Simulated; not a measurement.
A periodic model of amorphous Si$_{24}$O$_{48}$Fe: The frame is taken from the quench, at a set temperature of 300 K (mean kinetic temperature of the stretch 335 K), run with the CHGNet potential and a short-range wall. O atoms were pushed apart under 1.9 Å during the dynamics, to hinder bonds among them. The volume is set by the preparation, not predicted. It is a model cell: composition and starting density were chosen by hand, and all elements were melted together. The stretch lasted under a few ps.

```
FeO48Si24
1.0
   10.32144     0.00000     0.00000
    0.00000    10.32144     0.00000
    0.00000     0.00000    10.32144
Si O Fe
24 48 1
Direct
  0.34045   0.95935   0.14753
  0.54097   0.18400   0.17267
  0.37847   0.34475   0.97786
  0.87681   0.82815   0.29189
  0.91126   0.45622   0.09519
  0.69420   0.33887   0.62093
  0.00038   0.72253   0.05717
  0.65901   0.87335   0.74293
  0.90077   0.09022   0.42283
  0.18569   0.25417   0.78079
  0.09265   0.02749   0.64350
  0.88477   0.25400   0.87060
  0.27421   0.52031   0.64022
  0.30130   0.62831   0.39309
  0.76791   0.31598   0.32661
  0.50532   0.77734   0.95115
  0.46054   0.86288   0.38919
  0.90309   0.95359   0.88648
  0.52387   0.52057   0.79350
  0.61287   0.07590   0.56014
  0.79755   0.69113   0.54358
  0.11070   0.74559   0.56536
  0.65154   0.91114   0.15487
  0.18993   0.53881   0.11983
  0.43689   0.70783   0.42297
  0.76653   0.37237   0.47817
  0.89767   0.60627   0.03893
  0.69274   0.79251   0.61333
  0.20355   0.12786   0.68937
  0.06637   0.43669   0.13685
  0.49302   0.97192   0.50527
  0.78556   0.27239   0.74192
  0.52077   0.84654   0.81199
  0.79621   0.72591   0.38011
  0.62814   0.25095   0.29038
  0.86245   0.10224   0.93037
  0.58491   0.87990   0.29304
  0.15311   0.89518   0.58776
  0.42340   0.09149   0.20426
  0.86159   0.36020   0.97871
  0.39754   0.58241   0.70865
  0.98527   0.85674   0.98347
  0.46558   0.38845   0.85766
  0.26709   0.57758   0.25057
  0.99451   0.11178   0.54191
  0.53078   0.62714   0.91068
  0.00322   0.75436   0.21804
  0.64080   0.48248   0.69513
  0.64100   0.06757   0.11704
  0.22181   0.38691   0.69070
  0.80644   0.42840   0.21879
  0.27764   0.24765   0.90352
  0.33637   0.89936   0.29992
  0.16535   0.63727   0.66110
  0.78194   0.86614   0.84015
  0.38976   0.85232   0.03056
  0.48521   0.29199   0.07412
  0.74461   0.05906   0.46756
  0.89495   0.20747   0.31492
  0.65679   0.02936   0.70220
  0.80278   0.89420   0.17672
  0.30643   0.50720   0.48707
  0.19420   0.99869   0.12005
  0.62819   0.80095   0.04533
  0.03450   0.27947   0.81905
  0.17542   0.72739   0.41901
  0.95799   0.72874   0.56541
  0.14906   0.67017   0.04620
  0.95138   0.94980   0.36254
  0.58458   0.23316   0.57980
  0.30421   0.47150   0.03347
  0.00008   0.96755   0.75808
  0.13422   0.89665   0.27560
```

The numbers are results of PBE, scalar-relativistic without spin-orbit coupling (plane waves to 420 eV, PAW), not measurements. Sampling: the zone centre alone; Fermi-Dirac width 0.01 eV; collinear spin, started from moments on atoms; no Hubbard U, moments started parallel, and no other order was tried (at the end a net moment of 4.0 μB). One k-point is coarse where levels lie close to the Fermi energy, as here: forces can move by some tenths of an eV/Å on a denser mesh.

**Question.** What static pressure (without the ions' kinetic part) does the frame have on this sampling and cutoff?

**Answer.** 0.59 GPa

**Question.** Predict the force on each atom.

**Answer.** 
```json
[
 {"atom": "Si1", "Fx": "-0.17", "Fy": "1.08", "Fz": "-0.38"},
 {"atom": "Si2", "Fx": "2.29", "Fy": "-0.97", "Fz": "-0.31"},
 {"atom": "Si3", "Fx": "-0.72", "Fy": "1.04", "Fz": "-1.43"},
 {"atom": "Si4", "Fx": "0.42", "Fy": "-1.94", "Fz": "1.04"},
 {"atom": "Si5", "Fx": "-0.98", "Fy": "-0.47", "Fz": "0.84"},
 {"atom": "Si6", "Fx": "1.19", "Fy": "1.56", "Fz": "1.73"},
 {"atom": "Si7", "Fx": "0.78", "Fy": "0.82", "Fz": "1.22"},
 {"atom": "Si8", "Fx": "0.70", "Fy": "1.77", "Fz": "-0.72"},
 {"atom": "Si9", "Fx": "-2.53", "Fy": "-0.62", "Fz": "-0.33"},
 {"atom": "Si10", "Fx": "-0.82", "Fy": "2.36", "Fz": "-1.56"},
 {"atom": "Si11", "Fx": "-2.15", "Fy": "-0.28", "Fz": "0.43"},
 {"atom": "Si12", "Fx": "0.03", "Fy": "-1.73", "Fz": "-2.40"},
 {"atom": "Si13", "Fx": "-0.51", "Fy": "1.22", "Fz": "0.45"},
 {"atom": "Si14", "Fx": "-0.47", "Fy": "1.05", "Fz": "-0.75"},
 {"atom": "Si15", "Fx": "1.43", "Fy": "0.04", "Fz": "-0.05"},
 {"atom": "Si16", "Fx": "0.48", "Fy": "0.00", "Fz": "0.24"},
 {"atom": "Si17", "Fx": "1.85", "Fy": "0.64", "Fz": "0.68"},
 {"atom": "Si18", "Fx": "1.20", "Fy": "0.33", "Fz": "-1.51"},
 {"atom": "Si19", "Fx": "-2.65", "Fy": "0.00", "Fz": "-0.54"},
 {"atom": "Si20", "Fx": "0.30", "Fy": "-0.98", "Fz": "-0.98"},
 {"atom": "Si21", "Fx": "0.93", "Fy": "-1.64", "Fz": "-0.58"},
 {"atom": "Si22", "Fx": "-0.82", "Fy": "0.16", "Fz": "-0.34"},
 {"atom": "Si23", "Fx": "-0.22", "Fy": "1.29", "Fz": "-0.22"},
 {"atom": "Si24", "Fx": "1.27", "Fy": "-1.14", "Fz": "-0.06"},
 {"atom": "O25", "Fx": "-0.07", "Fy": "0.92", "Fz": "-0.19"},
 {"atom": "O26", "Fx": "-0.34", "Fy": "-0.44", "Fz": "0.34"},
 {"atom": "O27", "Fx": "-0.52", "Fy": "-0.77", "Fz": "-0.04"},
 {"atom": "O28", "Fx": "-0.27", "Fy": "0.23", "Fz": "0.05"},
 {"atom": "O29", "Fx": "0.14", "Fy": "-0.24", "Fz": "0.08"},
 {"atom": "O30", "Fx": "-0.49", "Fy": "0.57", "Fz": "-0.09"},
 {"atom": "O31", "Fx": "0.46", "Fy": "0.64", "Fz": "-0.04"},
 {"atom": "O32", "Fx": "0.14", "Fy": "0.67", "Fz": "-0.35"},
 {"atom": "O33", "Fx": "0.04", "Fy": "0.49", "Fz": "-0.57"},
 {"atom": "O34", "Fx": "0.17", "Fy": "0.94", "Fz": "-0.17"},
 {"atom": "O35", "Fx": "-0.79", "Fy": "0.16", "Fz": "-0.64"},
 {"atom": "O36", "Fx": "0.62", "Fy": "0.59", "Fz": "-0.34"},
 {"atom": "O37", "Fx": "-0.55", "Fy": "-0.38", "Fz": "-0.23"},
 {"atom": "O38", "Fx": "0.89", "Fy": "0.75", "Fz": "-0.25"},
 {"atom": "O39", "Fx": "-1.95", "Fy": "-1.11", "Fz": "-0.27"},
 {"atom": "O40", "Fx": "-0.15", "Fy": "0.92", "Fz": "1.37"},
 {"atom": "O41", "Fx": "2.07", "Fy": "-0.46", "Fz": "0.93"},
 {"atom": "O42", "Fx": "-0.59", "Fy": "0.64", "Fz": "-0.64"},
 {"atom": "O43", "Fx": "1.35", "Fy": "0.63", "Fz": "-1.08"},
 {"atom": "O44", "Fx": "0.32", "Fy": "-0.28", "Fz": "-0.30"},
 {"atom": "O45", "Fx": "1.72", "Fy": "-0.19", "Fz": "1.46"},
 {"atom": "O46", "Fx": "0.19", "Fy": "-0.71", "Fz": "0.35"},
 {"atom": "O47", "Fx": "-1.16", "Fy": "0.31", "Fz": "0.10"},
 {"atom": "O48", "Fx": "0.41", "Fy": "-1.72", "Fz": "-0.76"},
 {"atom": "O49", "Fx": "-0.31", "Fy": "-0.10", "Fz": "-0.48"},
 {"atom": "O50", "Fx": "-0.58", "Fy": "-2.44", "Fz": "1.29"},
 {"atom": "O51", "Fx": "1.03", "Fy": "0.04", "Fz": "-0.56"},
 {"atom": "O52", "Fx": "0.40", "Fy": "-0.67", "Fz": "1.63"},
 {"atom": "O53", "Fx": "-0.83", "Fy": "-0.62", "Fz": "-0.42"},
 {"atom": "O54", "Fx": "0.70", "Fy": "-0.76", "Fz": "0.30"},
 {"atom": "O55", "Fx": "-0.14", "Fy": "-0.23", "Fz": "0.57"},
 {"atom": "O56", "Fx": "-0.45", "Fy": "0.74", "Fz": "1.18"},
 {"atom": "O57", "Fx": "0.88", "Fy": "-0.69", "Fz": "1.37"},
 {"atom": "O58", "Fx": "0.76", "Fy": "0.53", "Fz": "-0.31"},
 {"atom": "O59", "Fx": "-1.17", "Fy": "0.31", "Fz": "0.82"},
 {"atom": "O60", "Fx": "-0.66", "Fy": "-0.83", "Fz": "0.39"},
 {"atom": "O61", "Fx": "0.50", "Fy": "0.40", "Fz": "-0.74"},
 {"atom": "O62", "Fx": "-0.30", "Fy": "-1.07", "Fz": "0.01"},
 {"atom": "O63", "Fx": "-0.15", "Fy": "-0.55", "Fz": "0.61"},
 {"atom": "O64", "Fx": "-0.05", "Fy": "0.47", "Fz": "0.55"},
 {"atom": "O65", "Fx": "-0.34", "Fy": "-0.71", "Fz": "0.27"},
 {"atom": "O66", "Fx": "0.34", "Fy": "-0.63", "Fz": "0.39"},
 {"atom": "O67", "Fx": "-1.10", "Fy": "0.67", "Fz": "0.12"},
 {"atom": "O68", "Fx": "-0.36", "Fy": "-0.02", "Fz": "-0.92"},
 {"atom": "O69", "Fx": "0.48", "Fy": "0.19", "Fz": "0.14"},
 {"atom": "O70", "Fx": "-0.79", "Fy": "-0.69", "Fz": "-0.14"},
 {"atom": "O71", "Fx": "-0.52", "Fy": "-0.48", "Fz": "0.21"},
 {"atom": "O72", "Fx": "-0.17", "Fy": "0.83", "Fz": "0.63"},
 {"atom": "Fe73", "Fx": "0.42", "Fy": "0.60", "Fz": "-0.02"}
]
```
(forces in eV/Å)
